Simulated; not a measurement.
A 144-atom cell of B on the Si site in TiSi2 (Cmcm), charge 0, off equilibrium (a step of a relaxation). Computed with PBE, PAW (plane waves to 420 eV). 3×3×4 shifted k-points, no spin polarisation. The relaxation began from host sites. No random moves were made, so the site's symmetry is held.

```
144
Lattice="14.186 0.000 0.000 0.000 13.563 0.000 0.000 0.000 10.740" Properties=species:S:1:pos:R:3 pbc="T T T"
Ti     0.000     1.399     2.685
Ti     0.000    12.163     0.895
Ti     1.773     5.382     0.895
Ti     1.773     8.180     2.685
B      0.000     3.387     0.895
Si     0.000     5.979     2.685
Si     0.000     7.584     0.895
Si     0.000    10.176     2.685
Si     1.773     0.803     0.895
Si     1.773     3.394     2.685
Si     1.773    10.168     0.895
Si     1.773    12.760     2.685
Ti     0.000     1.399     6.265
Ti     0.000    12.163     4.475
Ti     1.773     5.382     4.475
Ti     1.773     8.180     6.265
Si     0.000     3.387     4.475
Si     0.000     5.979     6.265
Si     0.000     7.584     4.475
Si     0.000    10.176     6.265
Si     1.773     0.803     4.475
Si     1.773     3.394     6.265
Si     1.773    10.168     4.475
Si     1.773    12.760     6.265
Ti     0.000     1.399     9.845
Ti     0.000    12.163     8.055
Ti     1.773     5.382     8.055
Ti     1.773     8.180     9.845
Si     0.000     3.387     8.055
Si     0.000     5.979     9.845
Si     0.000     7.584     8.055
Si     0.000    10.176     9.845
Si     1.773     0.803     8.055
Si     1.773     3.394     9.845
Si     1.773    10.168     8.055
Si     1.773    12.760     9.845
Ti     3.546     1.399     2.685
Ti     3.546    12.163     0.895
Ti     5.320     5.382     0.895
Ti     5.320     8.180     2.685
Si     3.546     3.387     0.895
Si     3.546     5.979     2.685
Si     3.546     7.584     0.895
Si     3.546    10.176     2.685
Si     5.320     0.803     0.895
Si     5.320     3.394     2.685
Si     5.320    10.168     0.895
Si     5.320    12.760     2.685
Ti     3.546     1.399     6.265
Ti     3.546    12.163     4.475
Ti     5.320     5.382     4.475
Ti     5.320     8.180     6.265
Si     3.546     3.387     4.475
Si     3.546     5.979     6.265
Si     3.546     7.584     4.475
Si     3.546    10.176     6.265
Si     5.320     0.803     4.475
Si     5.320     3.394     6.265
Si     5.320    10.168     4.475
Si     5.320    12.760     6.265
Ti     3.546     1.399     9.845
Ti     3.546    12.163     8.055
Ti     5.320     5.382     8.055
Ti     5.320     8.180     9.845
Si     3.546     3.387     8.055
Si     3.546     5.979     9.845
Si     3.546     7.584     8.055
Si     3.546    10.176     9.845
Si     5.320     0.803     8.055
Si     5.320     3.394     9.845
Si     5.320    10.168     8.055
Si     5.320    12.760     9.845
Ti     7.093     1.399     2.685
Ti     7.093    12.163     0.895
Ti     8.866     5.382     0.895
Ti     8.866     8.180     2.685
Si     7.093     3.387     0.895
Si     7.093     5.979     2.685
Si     7.093     7.584     0.895
Si     7.093    10.176     2.685
Si     8.866     0.803     0.895
Si     8.866     3.394     2.685
Si     8.866    10.168     0.895
Si     8.866    12.760     2.685
Ti     7.093     1.399     6.265
Ti     7.093    12.163     4.475
Ti     8.866     5.382     4.475
Ti     8.866     8.180     6.265
Si     7.093     3.387     4.475
Si     7.093     5.979     6.265
Si     7.093     7.584     4.475
Si     7.093    10.176     6.265
Si     8.866     0.803     4.475
Si     8.866     3.394     6.265
Si     8.866    10.168     4.475
Si     8.866    12.760     6.265
Ti     7.093     1.399     9.845
Ti     7.093    12.163     8.055
Ti     8.866     5.382     8.055
Ti     8.866     8.180     9.845
Si     7.093     3.387     8.055
Si     7.093     5.979     9.845
Si     7.093     7.584     8.055
Si     7.093    10.176     9.845
Si     8.866     0.803     8.055
Si     8.866     3.394     9.845
Si     8.866    10.168     8.055
Si     8.866    12.760     9.845
Ti    10.639     1.399     2.685
Ti    10.639    12.163     0.895
Ti    12.412     5.382     0.895
Ti    12.412     8.180     2.685
Si    10.639     3.387     0.895
Si    10.639     5.979     2.685
Si    10.639     7.584     0.895
Si    10.639    10.176     2.685
Si    12.412     0.803     0.895
Si    12.412     3.394     2.685
Si    12.412    10.168     0.895
Si    12.412    12.760     2.685
Ti    10.639     1.399     6.265
Ti    10.639    12.163     4.475
Ti    12.412     5.382     4.475
Ti    12.412     8.180     6.265
Si    10.639     3.387     4.475
Si    10.639     5.979     6.265
Si    10.639     7.584     4.475
Si    10.639    10.176     6.265
Si    12.412     0.803     4.475
Si    12.412     3.394     6.265
Si    12.412    10.168     4.475
Si    12.412    12.760     6.265
Ti    10.639     1.399     9.845
Ti    10.639    12.163     8.055
Ti    12.412     5.382     8.055
Ti    12.412     8.180     9.845
Si    10.639     3.387     8.055
Si    10.639     5.979     9.845
Si    10.639     7.584     8.055
Si    10.639    10.176     9.845
Si    12.412     0.803     8.055
Si    12.412     3.394     9.845
Si    12.412    10.168     8.055
Si    12.412    12.760     9.845
```

Task: Which atoms (counted from 1) feel the largest forces, and how much energy is released by the end of this relaxation?

Result: 
```tsv
atom	Fx	Fy	Fz	size (eV/Å)
Si10	-0.68	0.00	-0.69	0.96
Si34	-0.68	0.00	0.69	0.96
Si118	0.68	0.00	-0.69	0.96
Si142	0.68	0.00	0.69	0.96
Ti111	0.31	-0.31	0.00	0.43
Ti3	-0.31	-0.31	0.00	0.43
```
Relaxation lowers the energy by 0.36 eV.
